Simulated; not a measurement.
# MgAl2C2: pressure series

Consider MgAl2C2 (space group P-3m1, No. 164; a = 3.3911 Å, c = 5.8251 Å; a cell from a computed database, its experimental status unchecked).

Cell and atoms are relaxed at each pressure.

All numbers come from PBE (plane waves to 420 eV, PAW, no SOC).

```tsv
pressure (GPa)	volume per atom (Å³/atom)
-2	11.789
-1	11.694
0	11.603
3	11.348
7	11.048
15	10.545
30	?
100	7.991
```

### Question
Fit the third-order Birch–Murnaghan form P(V) = (3B₀/2)[(V₀/V)^(7/3) − (V₀/V)^(5/3)]·[1 + (3/4)(B₀′ − 4)((V₀/V)^(2/3) − 1)] (squares taken in P) to the rows shown and predict the withheld row.

### Answer
Least squares on the printed values gives V₀ = 11.603 Å³/atom, B₀ = 130 GPa, B₀′ = 3.9; this predicts 9.821 Å³/atom, and the run gives 9.825 Å³/atom, 0.004 higher.

Load acts through the strain it causes; cell and atoms are relaxed under it. No phonon test of stability was made. Competing high-pressure phases were not computed.

The program is an electronic-structure code.
